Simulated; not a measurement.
Start of a relaxation of (C)7/(BN)7 zinc blende (110) superlattice on BN +3.0%:

```xyz
28
Lattice="2.6399 0.0000 0.0000 0.0000 3.7334 0.0000 0.0000 0.0000 17.3125" Properties=species:S:1:pos:R:3 pbc="T T T"
C      0.0000     0.0000     0.0000
C      1.3200     0.9334     0.0000
C      1.3200     1.8667     1.2186
C      0.0000     2.8001     1.2186
C      0.0000     0.0000     2.4372
C      1.3200     0.9334     2.4372
C      1.3200     1.8667     3.6558
C      0.0000     2.8001     3.6558
C      0.0000     0.0000     4.8744
C      1.3200     0.9334     4.8744
C      1.3200     1.8667     6.0930
C      0.0000     2.8001     6.0930
C      0.0000     0.0000     7.3116
C      1.3200     0.9334     7.3116
B      1.3200     1.8667     8.5482
N      0.0000     2.8001     8.5482
B      0.0000     0.0000     9.8028
N      1.3200     0.9334     9.8028
B      1.3200     1.8667    11.0574
N      0.0000     2.8001    11.0574
B      0.0000     0.0000    12.3120
N      1.3200     0.9334    12.3120
B      1.3200     1.8667    13.5666
N      0.0000     2.8001    13.5666
B      0.0000     0.0000    14.8212
N      1.3200     0.9334    14.8212
B      1.3200     1.8667    16.0758
N      0.0000     2.8001    16.0758
```

These are PBE (plane waves to 420 eV, PAW) values and carry that method's errors. Scalar-relativistic, without spin–orbit coupling. Its k-point mesh 9×7×2, Fermi–Dirac width 0.01 eV.

Held fixed: cell quantities a, b, angles; free forces relaxed under 0.02 eV/Å.

Problem. What does it relax into, and how much energy is released?

Solution. The energy falls by 0.513 eV, and the end has space group Pmm2, which the start had and the run cannot lower.

```xyz
28
Lattice="2.6399 0.0000 0.0000 0.0000 3.7334 0.0000 0.0000 0.0000 17.7483" Properties=species:S:1:pos:R:3 pbc="T T T"
C      0.0000    -0.0268    -0.0140
C      1.3200     0.8900    -0.0140
C      1.3200     1.8171     1.2374
C      0.0000     2.7500     1.2271
C      0.0000    -0.0436     2.4883
C      1.3200     0.8925     2.4935
C      1.3200     1.8206     3.7478
C      0.0000     2.7564     3.7478
C      0.0000    -0.0436     5.0073
C      1.3200     0.8925     5.0021
C      1.3200     1.8171     6.2582
C      0.0000     2.7500     6.2686
C      0.0000    -0.0268     7.5097
C      1.3200     0.8900     7.5097
B      1.3200     1.8824     8.7954
N      0.0000     2.8456     8.7892
B      0.0000     0.0507    10.0718
N      1.3200     0.9826    10.0853
B      1.3200     1.9112    11.3496
N      0.0000     2.8462    11.3439
B      0.0000     0.0468    12.6220
N      1.3200     0.9815    12.6220
B      1.3200     1.9112    13.8944
N      0.0000     2.8462    13.9001
B      0.0000     0.0507    15.1721
N      1.3200     0.9826    15.1586
B      1.3200     1.8824    16.4485
N      0.0000     2.8456    16.4547
```
